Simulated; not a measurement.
Adsorption energy and surface dipole of O on the 1x1 (111) surface of fcc Pt, one in a 2x2 cell, started at the site 'bridge Pt-Pt (span 2.8 Å)', worked from the runs' numbers; total energies count from the potentials' own zero.

The numbers are results of RPBE, at the PBE geometry (plane waves to 420 eV, PAW), not measurements.

Model: 17-atom slab, 6.9 Å thick at the start under the adsorbate (thin: gaps and levels are the slab's own), 6x6x1 mesh, Fermi-Dirac 0.1 eV, dipole correction, single point; on the structure that PBE left under its start's symmetry; no spin, no spin-orbit, no U, no dispersion correction. At the end it is bonded to 3 Pt. In PBE it is, or lies within 0.03 eV of, the lowest of the starts that converged; the order may differ at this level.

```json
[
 {"quantity": "slab with the adsorbate", "value": "-201152.236 eV"},
 {"quantity": "clean slab, same cell and mesh", "value": "-200584.476 eV"},
 {"quantity": "reference, ½ O2(g)", "value": "-566.945 eV"},
 {"quantity": "area of the cell", "value": "27.30 Å²"},
 {"quantity": "change of the step from the bottom to the top vacuum level", "value": "0.107 eV"}
]
```

What is the adsorption energy against this reference?

E(slab + adsorbate) − E(slab) − E(reference) = -0.82 eV, so in this state the adsorbate is more stable than in the reference, at a coverage of 3.66 a nm².

What dipole does adsorption add to the slab along the outward normal (Helmholtz relation, ε₀ = 0.005526 e/(V·Å))?

p = −ε₀·A·ΔV = -0.016 e·Å = -0.08 D; its negative end points to the vacuum, which raises the vacuum level.
